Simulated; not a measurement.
A periodic model of amorphous Zr20O43La2:

```
La2Zr20O43
1.0
    9.50185    -0.04275    -0.11411
   -0.04275     9.48729     0.05000
   -0.11411     0.05000     9.47251
Zr O La
20 43 2
Direct
  0.21656   0.75185   0.69889
  0.72242   0.30519   0.69079
  0.58958   0.97284   0.71574
  0.08438   0.73400   0.10198
  0.63089   0.88997   0.06637
  0.07707   0.97380   0.35023
  0.75178   0.50672   0.98114
  0.28986   0.98980   0.95654
  0.90050   0.32341   0.23469
  0.72477   0.04921   0.38489
  0.85506   0.72961   0.75661
  0.41748   0.46810   0.69359
  0.98982   0.07492   0.69068
  0.39436   0.60505   0.01568
  0.80807   0.71386   0.41387
  0.34241   0.13825   0.54517
  0.28604   0.29360   0.23111
  0.59823   0.42429   0.35912
  0.55382   0.23944   0.02845
  0.10132   0.36316   0.87383
  0.94823   0.30099   0.69488
  0.89764   0.94980   0.47508
  0.27344   0.09720   0.33215
  0.61065   0.65973   0.04820
  0.40018   0.65702   0.79852
  0.70153   0.37619   0.15494
  0.13919   0.93869   0.13208
  0.95257   0.66923   0.57100
  0.52215   0.03788   0.92323
  0.11926   0.13146   0.86483
  0.29712   0.59907   0.55517
  0.21246   0.85849   0.49003
  0.45695   0.41089   0.18179
  0.94904   0.38892   0.03251
  0.10211   0.36787   0.29687
  0.90163   0.67512   0.98399
  0.51143   0.43524   0.90446
  0.25814   0.32635   0.68825
  0.70482   0.85954   0.27392
  0.72352   0.87452   0.86926
  0.84718   0.50180   0.36161
  0.73414   0.26033   0.42615
  0.34283   0.95021   0.73366
  0.72177   0.27096   0.89973
  0.76880   0.08654   0.66623
  0.52279   0.99884   0.48911
  0.59534   0.63035   0.37205
  0.98585   0.76998   0.28668
  0.59455   0.44849   0.58444
  0.39888   0.31723   0.42725
  0.22048   0.77422   0.93308
  0.77943   0.52355   0.77431
  0.92164   0.11685   0.26274
  0.26092   0.64790   0.19308
  0.11887   0.12261   0.53842
  0.63297   0.09656   0.17716
  0.34275   0.17269   0.06252
  0.51975   0.19308   0.68151
  0.02661   0.87008   0.75168
  0.24217   0.43645   0.00997
  0.42817   0.85391   0.10004
  0.70055   0.79334   0.60927
  0.10771   0.55572   0.77170
  0.07563   0.46157   0.53099
  0.40448   0.78727   0.35773
```

Methods: PBE, scalar-relativistic without spin-orbit coupling; r2SCAN, scalar-relativistic without spin-orbit coupling; HSE06, scalar-relativistic without spin-orbit coupling. Neutral PBE cell, which sets geometry, pressure and energy: sampling: a 2×2×2 Γ-centred mesh; Fermi-Dirac width 0.02 eV; no spin polarisation. Exact exchange is cut at the faces of this 9 Å cell, which leaves hybrid gaps a finite-size error.

A CHGNet melt-quench gave the starting glass, which DFT then relaxed. O atoms were pushed apart during the dynamics, to hinder bonds among them. The hot cell started wider than the set density and was brought back towards it in steps. It is the lowest in DFT energy of 2 quenches. It is a model cell: composition and starting density were chosen by hand, and all elements were melted together. No dispersion term was used. The simulated quench is rapid and tends to freeze in more defects than a deposited or slowly cooled glass has. One small periodic cell is one sample of the glass; other quenches scatter about these values. The volume was held where the preparation left it and the shape relaxed.

Give the pressure, the energy against reference phases and the spacing of the highest filled and lowest empty levels.


Pressure on a 2×2×2 Γ-centred mesh: -1.77 GPa
Largest force and stress component on that mesh (the relaxation ran on the zone centre alone): 0.09 eV/Å and 1.9 GPa
Energy relative to monoclinic ZrO2 + hexagonal La2O3 (lowest mix at this level among the phases computed, not always the ambient ones): 13.6 kJ/mol of atoms
Level gap on a 2×2×2 Γ-centred mesh (PBE): 3.58 eV
Level gap at the zone centre (PBE): 3.58 eV
Level gap at the zone centre (r2SCAN): 4.04 eV
Level gap at the zone centre (HSE06): 5.13 eV
Distance between the nearest levels spread over more than a fifth of the atoms or a third of the atoms of their main element (six at least) (PBE, zone centre): 3.75 eV

At PBE and the zone centre, how localised are the states just below and above the Fermi level (participation number: the atoms over which a state spreads)?

The highest filled state is spread over 9.9 atoms' worth, largest on O60, with weights by element (charge in smoothed Voronoi cells) O 0.95, Zr 0.04, La 0.01. The lowest empty state is spread over 26.2 atoms' worth, largest on Zr16, with weights by element (charge in smoothed Voronoi cells) Zr 0.63, O 0.33, La 0.04.

At PBE the levels at the filled edge of the gap are localised (band-tail or defect states).

Bonds are counted up to Zr-Zr 3.41 Å, Zr-O 2.66 Å, Zr-La 3.69 Å, O-O 1.58 Å, O-La 3.00 Å, La-La 3.96 Å. Two cations that share two anions don't count as bonded, nor two that share one unless they lie closer than Zr-Zr 3.32 Å, Zr-La 3.58 Å, La-La 3.85 Å.

Added carriers, by PBE, scalar-relativistic without spin-orbit coupling run with an electronic-structure code on the zone centre alone. Charged cells keep the cell fixed and stand in a uniform background, with no image correction, at a width of 0.01 eV; where the count is odd the moment is locked at 1 μB, unless the neutral cell bore moments. Each starts from the undistorted neutral geometry alone. PBE's self-interaction favours spread-out carriers, so it can miss traps that a hybrid finds.

What happens at PBE when the cell takes an extra electron and the atoms relax?

Relaxation lowers the charged cell by 0.10 eV. The largest moves are O43 0.12 Å, O45 0.10 Å, O62 0.07 Å, La65 0.07 Å. The level that holds the added charge spreads over 13.6 atoms' worth, most on Zr3 (weight 0.19): a partly localised carrier. No bond crosses its cut-off with a change of over 0.15 Å (metal-metal contacts aside). Made neutral again at that geometry, the cell lies +0.20 eV from the neutral start.

What happens at PBE when the cell takes a hole and the atoms relax?

Relaxation lowers the charged cell by 0.22 eV. The largest moves are O37 0.49 Å, O44 0.29 Å, O33 0.17 Å, Zr7 0.16 Å. The level that was emptied spreads over 3.9 atoms' worth, most on O60 (weight 0.38): a localised (trapped) carrier, which neighbours of that atom can share. Bonds broken: Zr7-O37, Zr14-O33. Made neutral again at that geometry, the cell lies +0.83 eV from the neutral start.
